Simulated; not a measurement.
Consider this model of liquid or glassy (it is in mid-quench) Ti20O35. The frame is taken from the quench, at a set temperature of 2175 K (mean kinetic temperature of the ramp that ends there 2398 K), run with the CHGNet potential and a short-range wall. O atoms were pushed apart under 1.9 Å during the dynamics, to hinder bonds among them. The volume is set by the preparation, not predicted. It is a model cell: composition and starting density were chosen by hand, and all elements were melted together. Formal charges leave 10 electrons over. Levels lie close to the Fermi energy in this frame, and no moments were tried. The stretch lasted under a few ps.

```yaml
crystal:
  lattice:
    - [8.88757, 0.00000, 0.00000]
    - [0.00000, 8.88757, 0.00000]
    - [0.00000, 0.00000, 8.88757]
  atoms:
    - { symbol: Ti, position: [0.08315, 0.38741, 0.91035] }
    - { symbol: Ti, position: [0.48309, 0.83921, 0.41038] }
    - { symbol: Ti, position: [0.17095, 0.03928, 0.31907] }
    - { symbol: Ti, position: [0.49163, 0.67208, 0.06248] }
    - { symbol: Ti, position: [0.74385, 0.68432, 0.78819] }
    - { symbol: Ti, position: [0.25848, 0.22385, 0.62805] }
    - { symbol: Ti, position: [0.02989, 0.64210, 0.41433] }
    - { symbol: Ti, position: [0.07640, 0.74409, 0.90861] }
    - { symbol: Ti, position: [0.03975, 0.93323, 0.58718] }
    - { symbol: Ti, position: [0.89064, 0.08717, 0.10148] }
    - { symbol: Ti, position: [0.80989, 0.12204, 0.47442] }
    - { symbol: Ti, position: [0.56896, 0.40743, 0.54519] }
    - { symbol: Ti, position: [0.33011, 0.45753, 0.32173] }
    - { symbol: Ti, position: [0.27320, 0.03195, 0.92994] }
    - { symbol: Ti, position: [0.71694, 0.40563, 0.08460] }
    - { symbol: Ti, position: [0.77901, 0.75954, 0.17414] }
    - { symbol: Ti, position: [0.99383, 0.32607, 0.29879] }
    - { symbol: Ti, position: [0.47148, 0.31710, 0.87103] }
    - { symbol: Ti, position: [0.61536, 0.01248, 0.67383] }
    - { symbol: Ti, position: [0.35499, 0.65772, 0.69375] }
    - { symbol: O, position: [0.55365, 0.78469, 0.22230] }
    - { symbol: O, position: [0.95483, 0.12929, 0.30927] }
    - { symbol: O, position: [0.09226, 0.52343, 0.25707] }
    - { symbol: O, position: [0.68153, 0.89462, 0.80638] }
    - { symbol: O, position: [0.37073, 0.95533, 0.31216] }
    - { symbol: O, position: [0.24891, 0.05449, 0.55628] }
    - { symbol: O, position: [0.91146, 0.06871, 0.65636] }
    - { symbol: O, position: [0.46289, 0.33381, 0.39047] }
    - { symbol: O, position: [0.91654, 0.55772, 0.91121] }
    - { symbol: O, position: [0.38480, 0.57897, 0.46211] }
    - { symbol: O, position: [0.41143, 0.84416, 0.60990] }
    - { symbol: O, position: [0.16779, 0.90535, 0.76815] }
    - { symbol: O, position: [0.13519, 0.85053, 0.38583] }
    - { symbol: O, position: [0.97430, 0.79010, 0.09993] }
    - { symbol: O, position: [0.11121, 0.58371, 0.56891] }
    - { symbol: O, position: [0.18423, 0.28088, 0.41486] }
    - { symbol: O, position: [0.92274, 0.31835, 0.07923] }
    - { symbol: O, position: [0.82343, 0.66352, 0.33441] }
    - { symbol: O, position: [0.45494, 0.11079, 0.78364] }
    - { symbol: O, position: [0.69771, 0.64941, 0.02007] }
    - { symbol: O, position: [0.65248, 0.24790, 0.97309] }
    - { symbol: O, position: [0.36698, 0.83773, 0.98887] }
    - { symbol: O, position: [0.30853, 0.24325, 0.97047] }
    - { symbol: O, position: [0.73485, 0.99739, 0.07272] }
    - { symbol: O, position: [0.38534, 0.40463, 0.66380] }
    - { symbol: O, position: [0.68073, 0.24434, 0.62294] }
    - { symbol: O, position: [0.91296, 0.76394, 0.69184] }
    - { symbol: O, position: [0.79526, 0.31752, 0.32334] }
    - { symbol: O, position: [0.62383, 0.99638, 0.45825] }
    - { symbol: O, position: [0.65652, 0.60063, 0.61991] }
    - { symbol: O, position: [0.38859, 0.50777, 0.10065] }
    - { symbol: O, position: [0.18074, 0.56458, 0.84652] }
    - { symbol: O, position: [0.52196, 0.50506, 0.86792] }
    - { symbol: O, position: [0.09180, 0.29138, 0.72957] }
    - { symbol: O, position: [0.14406, 0.08426, 0.13087] }
```

Calculation: PBE, scalar-relativistic without spin-orbit coupling (plane waves to 420 eV, PAW). Sampling: the zone centre alone; Fermi-Dirac width 0.1 eV; no spin polarisation. One k-point is coarse where levels lie close to the Fermi energy, as here: forces can move by some tenths of an eV/Å on a denser mesh.

What static pressure (without the ions' kinetic part) does the frame have on this sampling and cutoff?

3.43 GPa

Which atoms bear the largest forces, and how large is the r.m.s. force component?

O22 (5.32 eV/Å along [0.06, -0.96, 0.29]), Ti17 (4.45 eV/Å along [0.29, 0.86, -0.41]), Ti4 (4.17 eV/Å along [-0.62, 0.48, -0.62]), O55 (4.16 eV/Å along [0.07, -0.18, -0.98]), O33 (4.03 eV/Å along [-0.77, -0.55, 0.33]), O26 (4.03 eV/Å along [-0.42, -0.80, -0.42]), Ti6 (4.01 eV/Å along [-0.01, 0.99, 0.15]), Ti10 (4.01 eV/Å along [0.93, 0.35, -0.12]). The r.m.s. component is 1.57 eV/Å.
